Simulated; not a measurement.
Effective masses and thermopower of C under load (space group R-3m)

Data:

```yaml
crystal:
  lattice:
    - [-0.01181, 1.78107, 1.78107]
    - [1.78107, -0.01181, 1.78107]
    - [1.78107, 1.78107, -0.01181]
  atoms:
    - { symbol: C, position: [0.99992, 0.99992, 0.99992] }
    - { symbol: C, position: [0.25008, 0.25008, 0.25008] }
```

Method: PBE, rigid bands (plane waves, PAW, scalar-relativistic). Condition of this run: biaxial stress in (111) of -11 GPa (compression positive) (the target of the relaxation). How the cell was made: cell and atoms relaxed with PBEsol, then loaded as said.

* **band gap**: 4.10 eV
* **electron conductivity mass (300 K, dilute)**: 0.41 mₑ
* **hole conductivity mass (300 K, dilute)**: 0.49 mₑ
* **effective density of states N_c (300 K)**: 6.0e19 cm⁻³
* **effective density of states N_v (300 K)**: 2.3e19 cm⁻³
* **density-of-states mass, electrons**: 1.78 mₑ
* **density-of-states mass, holes**: 0.94 mₑ
* **Seebeck coefficient, n-type 1e19 cm⁻³, 300 K**: -366 μV/K
* **best n-type power factor at 300 K for τ = 10 fs (best axis; densities from 1e16 to 1e21 cm⁻³ tried, whether or not they can be reached)**: 23 μW/(cm·K²) at 3e20 cm⁻³
* **Seebeck coefficient, p-type 1e19 cm⁻³, 300 K**: 332 μV/K
* **best p-type power factor at 300 K for τ = 10 fs (best axis; densities from 1e16 to 1e21 cm⁻³ tried, whether or not they can be reached)**: 13.1 μW/(cm·K²) at 1e20 cm⁻³

Rigid bands; masses and Seebeck coefficients take one relaxation time τ for all states and one kind of carrier; polarons and phonon drag are left out. Spin-orbit coupling is left out. Geometry: cell and atoms relaxed with PBEsol.
